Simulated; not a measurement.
ZnS (F-43m) under biaxial stress in (001) (compression positive): hole conductivity mass by r2SCAN with spin-orbit coupling, rigid bands (plane waves, PAW). The loads refer to the axes of the conventional cubic cell. The unloaded primitive cell:

```cif
data_SZn
_chemical_formula_sum 'Zn1 S1'
_space_group_name_H-M_alt 'P 1'
_space_group_IT_number 1
_cell_length_a 3.78763
_cell_length_b 3.78763
_cell_length_c 3.78763
_cell_angle_alpha 60.000
_cell_angle_beta 60.000
_cell_angle_gamma 60.000
loop_
_space_group_symop_operation_xyz
  'x, y, z'
loop_
_atom_site_label
_atom_site_type_symbol
_atom_site_fract_x
_atom_site_fract_y
_atom_site_fract_z
_atom_site_occupancy
Zn1 Zn 0.00000 0.00000 0.00000 1
S1 S 0.25000 0.25000 0.25000 1
```

| biaxial stress in (001) (compression positive) (GPa) | volume per atom (Å³) | hole conductivity mass (mₑ) |
|---|---|---|
| -4 | 19.83 | 0.574 |
| -3 | 19.69 | 0.603 |
| -2 | 19.53 | 0.659 |
| -1 | 19.37 | 0.759 |
| 0 | 19.21 | 0.849 |
| 1 | 19.05 | ? |

### Question
Fit a straight line to ln(hole conductivity mass) against the load over the rows given, and predict the row at 1 GPa.

### Answer
The means are x̄ = -2.000 GPa and ȳ = -0.3835; Σ(x − x̄)(y − ȳ) = 1.013 and Σ(x − x̄)² = 10.00, so the slope is 10.1 % per GPa, and the rows given lie within 3.4 % of the line. At 1 GPa the line gives 0.923 mₑ; the calculation gives 0.755 mₑ, 22 % from it, so the trend bends or changes character over this range.

Masses are for dilute carriers at 300 K, harmonic means over directions unless an axis is named. Stresses and pressures are the targets of the relaxation. The structure type is held at every load. Geometry: cell and atoms relaxed with PBEsol.
